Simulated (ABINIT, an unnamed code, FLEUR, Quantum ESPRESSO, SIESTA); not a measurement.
Tc (P-1, 2 atoms in the cell) computed with different codes at matched settings

Self-consistent single point.

```
Tc
1.0
    2.73658     0.00000     0.00000
   -1.36829     2.36995     0.00000
    0.00000     0.00000     4.39490
Tc
2
Direct
  0.33168   0.66549   0.25249
  0.66832   0.33451   0.74751
```

Shared settings, as the unnamed code writes them: kpoints.mp_grid.grid = 4 4 3; scf.occupations.method = fermi_dirac; scf.occupations.width = 0.1 eV. Potentials and cutoffs stand in the table.

| code | model | pressure (GPa) | largest force (eV/Å) | cutoff |
|---|---|---|---|---|
| SIESTA | GGA PBE, numerical atomic orbitals DZP, PseudoDojo PBE standard norm-conserving potentials (rewritten from UPF to PSML) | 8.39 | 0.179 | grid 300 Ry |
| Quantum ESPRESSO | PBE, SSSP 1.1.2 efficiency (PBE) pseudopotentials | 5.55 | 0.108 | 60 Ry |
| unnamed code | PBE, default PAW files | 5.58 | 0.107 | 500 eV |
| FLEUR | PBE, all-electron FLAPW (FLEUR), scalar-relativistic valence | – | 0.118 | Kmax 4.2 1/bohr |
| ABINIT | PBE, norm-conserving pseudopotentials (PseudoDojo nc-sr-05 PBE standard) | 5.78 | 0.110 | 84 Ry |

A dash marks a value that a program does not give, or that is left out as unsure.

On the unnamed code's run: spin polarisation is off.

The spread over the programs that give each value: pressure within 2.84 GPa; largest force within 0.072 eV/Å.

SIESTA uses small atom-centred bases, whose incompleteness enters pressures, forces and empty levels differently from a plane-wave cutoff. FLEUR treats all electrons, but the usual bases taken here (sphere radii, linearisation, local orbitals, empty states) were not tested for convergence, so the values are no reference for the others. The unnamed code's pressure is given at a fixed set of plane waves, as the other plane-wave codes print theirs. In the pressure, SIESTA (by 2.81) lies more than 1 GPa from the median of the plane-wave programs.

On the base mesh (10 10 6) the same programs gave: the unnamed code pressure 4.37 GPa; Quantum ESPRESSO pressure 4.30 GPa; ABINIT pressure 4.59 GPa; SIESTA pressure 7.14 GPa.

The values differ from the base mesh's, so the mesh still matters here: the table compares the programs at equal settings.

The starting cell comes from a database of computed structures (which also holds hypothetical and non-ambient phases and stackings), without a prior relaxation at this level. Its atoms were displaced at random from the sites of space group no. 194.

Keys are those of the unnamed code.
